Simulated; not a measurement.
Start from MgSe in the rock salt structure (space group Fm-3m, No. 225; a = 5.472 Å).

The values are results of r2SCAN, without spin-orbit coupling, not measurements.

Base values:

| Quantity | Result |
|---|---|
| Smallest direct gap | 3.44 eV |
| Density | 4.19 g/cm³ |
| Valley order | X along ⟨100⟩ 2.48 eV; Γ 3.44 eV |

Perturbation: hydrostatic tension (pressure −1 GPa).

Q: What does the calculation give for the smallest direct gap, mean deformation potential ΔEg/Δln V of the fundamental (indirect) gap, density and valley order after the change?

A: The smallest direct gap falls by 0.11 eV, from 3.44 eV to 3.33 eV; the mean deformation potential ΔEg/Δln V of the fundamental gap (indirect, Γ to X) is -1.8 eV; the density drops by 0.065 g/cm³, from 4.19 g/cm³ to 4.12 g/cm³; the valley order (the lowest conduction-band minima on the path, energy above the VBM, named in the base's zone) changes from X along ⟨100⟩ 2.48 eV; Γ 3.44 eV to X along ⟨100⟩ 2.45 eV; Γ 3.33 eV.

Load acts through the strain it causes; cell and atoms are relaxed under it. No phonon test of stability was made.
